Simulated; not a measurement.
Consider HgSe in the zinc blende structure (space group F-43m, No. 216; a = 6.260 Å). Axes: x, y, z lie along the cube axes.

Level of theory: PBE/PAW, no spin-orbit coupling.

Strains are applied to the cell and any free atomic positions relax; under biaxial strain the out-of-plane vector relaxes too; under stress the whole cell relaxes.

One change was made to it. Results:

```tsv
quantity	base	after
energy relative to the base (free energy F)	0 meV/atom	+28 meV/atom
volume per atom	30.66 Å³	31.14 Å³
band gap	zero	zero
```

Task: Name the change that was made.
A. uniaxial strain ε_xx = −1.20 %
B. uniaxial stress, 3 GPa tension along x
C. biaxial strain −2.80 %, plane normal [001], relaxed out of plane
D. uniaxial strain ε_yy = −0.71 %

Result: B, uniaxial stress, 3 GPa tension along x. For comparison, the energy relative to the base in the other runs: uniaxial strain ε_xx = −1.20 % gives +0.7 meV/atom; biaxial strain −2.80 %, plane normal [001], relaxed out of plane gives +5.7 meV/atom; uniaxial strain ε_yy = −0.71 % gives +0.3 meV/atom.

Spin-orbit coupling, missing from the scalar runs, can matter with Hg. Stability under load was not tested beyond the relaxation. The final runs are not spin-polarised. Gaps under 0.05 eV, about the width of the smearing, are given as zero. A zero or small gap of HgSe can be the functional's error rather than a property of the material.
